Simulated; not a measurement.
Cost and result by functional for the adsorption energy of H on the 1x1 (0001) surface of TiB2 (cut with top plane 2 B), one in a 2x2 cell, started at the site 'hollow B', in the program (plane waves, PAW). Single points on the PBE structure, on one kind of machine; costs are rough ratios of the slab run's core time (references not counted) to the cheapest single point. r2SCAN's cost holds its higher cutoff (500 against 420 eV). The yardstick is r2SCAN, the highest level run here, not a measurement.

Set-up: 45 atoms, 9.5 Å thick at the start under the adsorbate (thin: gaps and levels are the slab's own); mesh 5x5x1; 0.1 eV smearing; dipole correction on; 20 atoms held, the rest relaxed; held to the start's symmetry, so lower structures may exist; no spin, no spin-orbit, no U, no dispersion correction. At the end it is bonded to B. In PBE it is, or lies within 0.03 eV of, the lowest of the starts that converged. These notes are the PBE run's. Adsorption energies are against ½ H2(g). A negative adsorption energy means that the adsorbate is more stable on the surface than in its reference.

```tsv
functional	relative cost	adsorption energy (eV)	less r2SCAN (eV)
RPBE	1	-0.76	0.15
r2SCAN	2	-0.91	0.00
PBE (the relaxed run's value)	–	-0.89	0.02
```

Of the other levels, PBE lies closest to r2SCAN (0.02 eV) and RPBE furthest (0.15 eV). Differences are of unrounded values. Closeness to the yardstick is no proof of accuracy.

The program is a first-principles code.
